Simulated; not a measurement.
# Mg2Si, carrier doping

Take Mg2Si (space group Fm-3m, No. 225) as the base.

Space group Fm-3m (No. 225); a = 6.364 Å, b = 6.364 Å, c = 6.364 Å, α = 90.00°, β = 90.00°, γ = 90.00°

```json
[
 {"atom": "Si", "site": "4a", "symmetry": "m-3m", "x": "0.0000", "y": "0.0000", "z": "0.0000"},
 {"atom": "Mg", "site": "8c", "symmetry": "-43m", "x": "0.2500", "y": "0.2500", "z": "0.2500"}
]
```
(The calculation used a cell of 3 atoms; values per cell refer to that cell.)

Carriers are added at fixed cell with a uniform background; the Fermi–Dirac width is that of 300 K.

Levels (PAW, earlier PAW set): PBE (420 eV, no spin-orbit coupling); r2SCAN (500 eV, scalar-relativistic without spin-orbit coupling).

The base cell above is that of PBE; each level relaxes its own structures.

Notes on the quantities. Fermi level from band edge: Fermi level relative to the doped band's edge (positive inside the band; to 0.05 eV).

| case | Fermi level from band edge, PBE | Fermi level from band edge, r2SCAN |
|---|---|---|
| electrons 1.5×10^21 cm⁻³ | +0.45 eV | +0.50 eV |
| electrons 2.0×10^21 cm⁻³ | +0.50 eV | +0.55 eV |
| electrons 7.0×10^21 cm⁻³ | +1.00 eV | +1.05 eV |
| holes 1.5×10^21 cm⁻³ | +0.25 eV | +0.25 eV |
| holes 2.0×10^21 cm⁻³ | +0.30 eV | +0.30 eV |
| holes 7.0×10^21 cm⁻³ | +0.65 eV | +0.65 eV |

The two levels differ by at most about 0.05 eV. They put the cases in the same order.

Charged cell with a jellium background: band edges are those of the host's band count, energies are not comparable with the neutral cell, and many-body gap narrowing is missing. Stability against distortions was not tested.
